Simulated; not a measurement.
The parent structure is an 8-atom supercell of ZrN in the rock salt structure (space group Fm-3m, No. 225; a = 4.586 Å) at its relaxed geometry.

All numbers come from r2SCAN (PAW, no SOC).

Before the change:

| Quantity | Value |
|---|---|
| Mean distance from the defect site to its nearest host atoms | 229 pm |

Now apply this change: one N atom is removed, atoms relaxed at fixed cell, starting from a slightly rattled geometry.

Predict the new largest displacement of a host atom from its site in the perfect cell and mean distance from the defect site to its nearest host atoms.

The largest displacement of a host atom from its site in the perfect cell is 0.00 Å; the mean distance from the defect site to its nearest host atoms remains 229 pm.

In so small a cell the defect repeats every few ångströms: this is an ordered compound, not a dilute defect. The final runs are not spin-polarised. An odd electron count without spin: Zr4N3 and ZrN. The defect cell is not spin-polarised.
